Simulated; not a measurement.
Response to strain in LiNbO3

Base system: LiNbO3 (space group R3c, No. 161).

```yaml
crystal:
  lattice:
    - [2.56733, 1.48225, 4.60804]
    - [-2.56733, 1.48225, 4.60804]
    - [0.00000, -2.96450, 4.60804]
  atoms:
    - { symbol: Li, position: [0.28078, 0.28078, 0.28078] }
    - { symbol: Li, position: [0.78078, 0.78078, 0.78078] }
    - { symbol: Nb, position: [0.99839, 0.99839, 0.99839] }
    - { symbol: Nb, position: [0.49839, 0.49839, 0.49839] }
    - { symbol: O, position: [0.10932, 0.35998, 0.71863] }
    - { symbol: O, position: [0.71863, 0.10932, 0.35998] }
    - { symbol: O, position: [0.35998, 0.71863, 0.10932] }
    - { symbol: O, position: [0.21863, 0.85998, 0.60932] }
    - { symbol: O, position: [0.85998, 0.60932, 0.21863] }
    - { symbol: O, position: [0.60932, 0.21863, 0.85998] }
```

Cartesian axes are those of the cell as printed.

Strains are applied to the cell and any free atomic positions relax.

The values are results of PBEsol, no spin-orbit coupling, not measurements.

Notes on the quantities. energy relative to the base: free energy F.

| uniaxial strain ε_xx (%) | energy relative to the base (meV/atom) |
|---|---|
| 0 | 0.0 |
| 0.75 | 0.4 |
| 1.5 | 1.4 |
| 2.25 | ? |
| 3 | 5.5 |

Q: Fit ΔE = Aε² + Bε³ (ε in %) to the rows shown and predict the withheld row.

A: Least squares on the printed values gives A = 0.647 and B = -0.012 meV/atom (largest residual 0.0 meV/atom); this predicts 3.1 meV/atom, and the run gives 3.2 meV/atom, in agreement.

No phonon test of stability was made.
